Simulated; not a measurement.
# V, thickness series

Start from V in the bcc (W type) structure (space group Im-3m, No. 229; a = 2.997 Å). Axes: x, y, z lie along the cube axes.

Free-standing slabs (1 atom(s) a layer) normal to [110] with 15 Å of vacuum; in-plane cell held at bulk.

The values are results of Kohn–Sham DFT with the PBE functional, run with PAW and 420 eV plane waves, spin-orbit coupling left out, not measurements.

Notes on the quantities. excess energy per area of both faces: slab less bulk energy over the cell's area: twice a surface energy; uncertain by up to 0.2 J/m²; layer's space group: with vacuum.

```tsv
case	excess energy per area of both faces	thickness between the outermost nuclei	shortest interatomic distance	layer's space group
base	–	–	2.596 Å	–
1 layer	–	–	2.596 Å	Cmmm (No. 65)
2 layers	4.91 J/m²	1.87 Å	2.398 Å	Cmme (No. 67)
3 layers	4.9 J/m²	4.07 Å	2.526 Å	Cmmm (No. 65)
4 layers	4.8 J/m²	6.08 Å	2.482 Å	Cmme (No. 67)
5 layers	4.8 J/m²	8.21 Å	2.496 Å	Cmmm (No. 65)
6 layers	4.9 J/m²	10.34 Å	2.495 Å	Cmme (No. 67)
7 layers	4.8 J/m²	12.46 Å	2.493 Å	Cmmm (No. 65)
```

The excess energy carries the mismatch between the slab's and the bulk's meshes. No phonon test of stability was made. Starting moments died away, wholly or in part, for the base; another magnetic solution may exist. The final runs are not spin-polarised.
